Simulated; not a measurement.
Data:

End structure of the (0001) surface of hcp Co, ferromagnetic in its 1x1 cell, outermost plane spacing 2.02 Å in the ideal cut:

```xyz
10
Lattice="2.4929 0.0000 0.0000 -1.2465 2.1589 0.0000 0.0000 0.0000 34.5000" Properties=species:S:1:pos:R:3 pbc="T T T"
Co     1.2465     0.7196     8.2068
Co     0.0000     1.4393    10.1662
Co     1.2465     0.7196    12.2117
Co     0.0000     1.4393    14.2180
Co     1.2465     0.7196    16.2435
Co     0.0000     1.4393    18.2565
Co     1.2465     0.7196    20.2820
Co     0.0000     1.4393    22.2883
Co     1.2465     0.7196    24.3338
Co     0.0000     1.4393    26.2932
```

Set-up: 10 atoms, 18.1 Å thick at the start; mesh 17x17x1; 0.1 eV smearing; dipole correction on; all atoms relaxed; start symmetry kept, larger cells not searched; spin-polarised, no spin-orbit, no U.

Task: Predict the work function of the top face from PBE run with an electronic-structure code.

Result: 4.96 eV

Task: What surface energy (mean of both faces) does PBE give?

Result: 2.13 J/m²
